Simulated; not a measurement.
HfS2: strain along the normal

HfS2 (1T layered, P-3m1, 21.646 Å³/atom at rest, c along z) under an equal strain ε in the (0001) plane with the normal axis free, as in a coherent film. PBE-D3(BJ) in a plane-wave DFT program (PAW, default set), 420 eV, 11×11×6 Γ-centred mesh, Fermi-Dirac smearing 0.05 eV; ions are relaxed within the symmetry of each cell.

Here s stands for strain and y for normal strain.

| strain (%) | normal strain (%) |
|---|---|
| -1.50 | 0.52 |
| -1.00 | 0.35 |
| -0.50 | 0.18 |
| 0.00 | 0.00 |
| 0.50 | -0.18 |
| 1.00 | -0.38 |
| 1.50 | -0.58 |
| 3.00 | ? |

Taking a straight line for y over the 7 complete rows: Means: s 0, y -0.013. About the means, the sum of products is -2.5600 and the sum of squares of s is 7.0000; the slope is their ratio. Least squares gives y = -0.013 - 0.3657·s. Residuals (row less fit): -0.016, -0.003, 0.010, 0.013, 0.016, -0.001, -0.018; standard error 0.015 (degrees of freedom: 5). The slope, -0.37 ± 0.01, is the elastic response of the normal axis, −2C13/C33.

Estimate the missing y (s = 3.00); what did the run itself give?

y = -0.013 - 0.3657 × 3.0 = -1.110%. The calculation gives -1.24%, 0.130% below the prediction (7.4 % of the range of y with this row included). The row lies outside the fitted rows, so this is an extrapolation. From the scatter of the fitted rows alone, a prediction at this place has a standard error of 0.023%, so the miss is 5.7 times that.

One order more, fitted to all 13 runs of the series, follows each within 0.01, so the miss is the next term of a smooth law. Rows are the converged runs of the series near zero and its far end; series whose fitted rows scatter by over a few per cent of the range, as at a crossing or softening among them, aren't shown in this form. Most that stay on the fit to the last digits aren't either.
